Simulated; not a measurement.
## Effect of biaxial strain +1.66 %, plane normal [001], relaxed out of plane on AlAs

Start from AlAs in the zinc blende structure (space group F-43m, No. 216; a = 5.675 Å). Axes: x, y, z lie along the cube axes.

Modification: biaxial strain +1.66 %, plane normal [001], relaxed out of plane (Cartesian); in-plane vectors clamped, the third vector and the atoms free.

Level of theory: DFT with PBEsol, PAW potentials and a 420 eV plane-wave cutoff, spin-orbit coupling left out. Settings: 10×10×10 k-points, 0.05 eV Fermi–Dirac smearing.

The volume per atom increases by 0.36 Å³ (22.84 Å³ → 23.20 Å³) and the shortest interatomic distance grows by 0.014 Å, from 2.457 Å to 2.471 Å. The energy grows by 4.1 meV/atom and the pressure (mean of the normal stresses, compression positive) goes from zero to -1.13 GPa. The band gap decreases by 0.177 eV (1.34 eV → 1.17 eV) and the gap character comes out as indirect, Γ → M. The smallest direct gap shrinks by 0.232 eV (1.91 eV → 1.67 eV) and the electron mass becomes 0.89 mₑ along k, 0.25 mₑ across (at M, which is the cubic cell's X point along z) (base: 0.87 mₑ along k, 0.24 mₑ across (at X)). The hole mass comes out as 0.10 mₑ out of plane, 0.46 mₑ in plane (at Γ) and the valence-band top at Γ (three highest levels, from the VBM) goes from 0.00, 0.00, 0.00 eV to 0.00, -0.15, -0.15 eV. The out-of-plane strain is -1.71 % and the ratio −ε⊥/ε∥ amounts to 1.03. The mean in-plane stress (compression positive) amounts to -1.7 GPa.

Cost of the whole job for the changed cell (relaxation, final SCF and bands): very roughly 40 core-seconds.

Masses are band curvatures over ±0.01 Å⁻¹ around the edge. Along k means along the line from Γ to the band edge. Stability against distortions was not tested. k-point labels follow each cell's own Brillouin zone.
